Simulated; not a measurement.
# Step by step: energy of one form of SiC over another

Subject: the energy of one form of SiC over another. The value is E(A) − E(B), in meV per atom.

A: SiC (P6₃/mmc), a hypothetical form with flat layers stacked as in hexagonal BN, 4 atoms in the cell.
```yaml
crystal:
  lattice:
    - [3.16351, 0.00000, 0.00000]
    - [-1.58175, 2.73968, 0.00000]
    - [0.00000, 0.00000, 4.88456]
  atoms:
    - { symbol: Si, position: [0.33333, 0.66667, 0.25000] }
    - { symbol: C, position: [0.33333, 0.66667, 0.75000] }
    - { symbol: Si, position: [0.66667, 0.33333, 0.75000] }
    - { symbol: C, position: [0.66667, 0.33333, 0.25000] }
```

B: SiC (2H, wurtzite, P6₃mc), 4 atoms in the cell. Conventional cell: a = 3.092 Å, b = 3.092 Å, c = 5.074 Å, α = 90.00°, β = 90.00°, γ = 120.00°.

Method: PAW, neutral cells at 0 K with nuclei at rest, on structures from PBE. The program runs with its PAW set soft_1. Other levels take these structures. The lattices are those relaxed with PBE, so at other levels the solids can be strained, which adds to the spread. A dispersion term (D3(BJ), or D4 for r2SCAN) was computed beside these levels and is taken off wherever the name lacks it. No phonons were computed, so the higher form may be unstable once its symmetry is let go.

Total energies of the cells in eV, at zero smearing width. They compare only within one column; the weights balance every element.

| cell | atoms | weight | PBE | r2SCAN+D4 |
|---|---|---|---|---|
| A: SiC (P6₃/mmc) | 4 | +1 | -1772.51263 | -1781.19408 |
| B: SiC (2H, wurtzite) | 4 | −1 | -1774.31458 | -1783.12406 |

PBE: (-1772.51263) − (-1774.31458) = 1.802 eV; dividing by 4 atoms gives 450 meV/atom.

r2SCAN+D4: (-1781.19408) − (-1783.12406) = 1.930 eV; dividing by 4 atoms gives 482 meV/atom.

What follows from the PBE value: Against the thermal energy at 300 K, k_BT = 25.9 meV, the difference of 450.5 meV per atom is 17 k_BT. To turn the order at 1000 K, where k_BT = 86.2 meV, the higher one would need 5.2 k_B per atom more entropy.
